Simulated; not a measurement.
The parent structure is ZnS in the wurtzite structure (space group P6_3mc, No. 186).

```yaml
crystal:
  lattice:
    - [3.84514, 0.00000, 0.00000]
    - [-1.92257, 3.32999, 0.00000]
    - [0.00000, 0.00000, 6.30573]
  atoms:
    - { symbol: Zn, position: [0.66667, 0.33333, 0.99985] }
    - { symbol: Zn, position: [0.33333, 0.66667, 0.49985] }
    - { symbol: S, position: [0.66667, 0.33333, 0.62535] }
    - { symbol: S, position: [0.33333, 0.66667, 0.12535] }
```

Cartesian axes are those of the cell as printed.

Computed with PBE, PAW, 420 eV (without spin-orbit coupling), earlier PAW set.

Before the change:

```
Quantity                           Result
-------------  --------------------------
Electron mass  0.16, 0.18, 0.18 mₑ (at Γ)
Pressure                         0.0 kbar
```

One thing is altered: the cell is stretched by 1.40 % along x with no lateral relaxation, atoms relaxed at fixed cell.

What does the calculation give for the hole mass, largest internal atomic displacement, electron mass and pressure after the change?

The hole mass (principal values) is 0.17, 1.6, 1.7 mₑ (at Γ); the largest internal atomic displacement is 0.014 Å; the electron mass (principal values) goes from 0.16, 0.18, 0.18 mₑ (at Γ) to 0.16, 0.17, 0.18 mₑ (at Γ); the pressure (mean of the normal stresses, compression positive) goes from zero to -9.3 kbar.

The levels and masses belong to the bands next to the band gap. The cells carry an imposed strain or load. Effective masses come from finite differences of ±0.01 Å⁻¹. No phonon test of stability was made.
